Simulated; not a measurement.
**(AlSb)7/(HgS)7 zinc blende (110) superlattice on InP (HgS held in this type, which need not be the stable form)**

A (110) superlattice of 7 layers of AlSb and 7 of HgS (both in the zinc blende type), in-plane lattice that of InP; the cell holds Al7Sb7Hg7S7 (HgS held in this type, which need not be the stable form).

These are PBE (plane waves to 420 eV, PAW) values and carry that method's errors. No spin–orbit coupling; with elements this heavy it can move edges by tenths of an eV. Its k-point mesh 7×5×1, Fermi–Dirac width 0.01 eV.

| Quantity | Result |
|---|---|
| period | 30.69 Å |
| in-plane lattice vector | 4.215 Å |
| strain of bulk AlSb held on this lattice, in plane and along the normal | -4.25 and -4.33 %, then +3.09 % |
| strain of bulk HgS held on this lattice, in plane and along the normal | -0.52 and -0.60 %, then +0.56 % |
| PBE gap of the superlattice over the mesh and listed points off it | 0.12 eV |

```xyz
28
Lattice="4.2148 0.0000 0.0000 0.0000 5.9557 0.0000 0.0000 0.0000 30.6944" Properties=species:S:1:pos:R:3 pbc="T T T"
Al     0.0000    -0.2645    -0.1799
Sb     2.1074     1.2741     0.0773
Al     2.1074     2.7266     2.2930
Sb     0.0000     4.3017     2.1598
Al     0.0000    -0.2683     4.4666
Sb     2.1074     1.3041     4.5314
Al     2.1074     2.7243     6.7747
Sb     0.0000     4.2995     6.7747
Al     0.0000    -0.2683     9.0829
Sb     2.1074     1.3041     9.0181
Al     2.1074     2.7266    11.2565
Sb     0.0000     4.3017    11.3897
Al     0.0000    -0.2645    13.7294
Sb     2.1074     1.2741    13.4721
Hg     2.1074     3.0132    15.5601
S      0.0000     4.6425    15.7461
Hg     0.0000     0.3052    17.8861
S      2.1074     1.7670    17.8737
Hg     2.1074     3.2320    20.0101
S      0.0000     4.7321    19.9767
Hg     0.0000     0.2344    22.1219
S      2.1074     1.7455    22.1219
Hg     2.1074     3.2320    24.2338
S      0.0000     4.7321    24.2671
Hg     0.0000     0.3052    26.3578
S      2.1074     1.7670    26.3702
Hg     2.1074     3.0132    28.6838
S      0.0000     4.6425    28.4977
```
